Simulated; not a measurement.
**WS2: transverse stress against strain**

WS2 (2H layered, P6_3/mmc, 16.485 Å³/atom at rest, c along z) under a strain ε along a direction in the basal plane (axis x), the other axes held. PBEsol-D3(BJ) in a plane-wave DFT program (PAW, default set), 420 eV, 12×12×3 Γ-centred mesh, Fermi-Dirac smearing 0.05 eV; ions are relaxed within the symmetry of each cell. Stress is positive for a compressed cell.

Here s stands for strain and y for stress zz.

```
strain (%)  stress zz (GPa)
----------  ---------------
-3.00                     ?
-1.20                  0.20
-0.60                  0.08
0.00                   0.00
0.60                  -0.08
1.20                  -0.19
```

**Question.** Fit y against s with a straight line, and predict the withheld value at s = -3.00.

**Answer.** Means: s 0, y 0.002. About the means, the sum of products is -0.56400 and the sum of squares of s is 3.6000; the slope is their ratio. Least squares gives y = 0.002 - 0.1567·s. Residuals (row less fit): 0.010, -0.016, -0.002, 0.012, -0.004; standard error 0.013 (degrees of freedom: 3). The slope gives the elastic constant C13 = 15.7 ± 0.7 GPa. At the withheld row, y = 0.002 - 0.1567 × (-3.0) = 0.472 GPa. The calculation gives 0.54 GPa, 0.068 GPa above the prediction (9.3 % of the range of y in the table). The row lies outside the fitted rows, so this is an extrapolation. From the scatter of the fitted rows alone, a prediction at this place has a standard error of 0.025 GPa, so the miss is 2.7 times that.

With only 3 degrees of freedom, a miss of this size doesn't settle whether the slope changes with strain or the scatter of the small stresses has tilted the line. Rows are the converged runs of the series near zero and its far end; series whose fitted rows scatter by over a few per cent of the range, as at a crossing or softening among them, aren't shown in this form. Most that stay on the fit to the last digits aren't either.
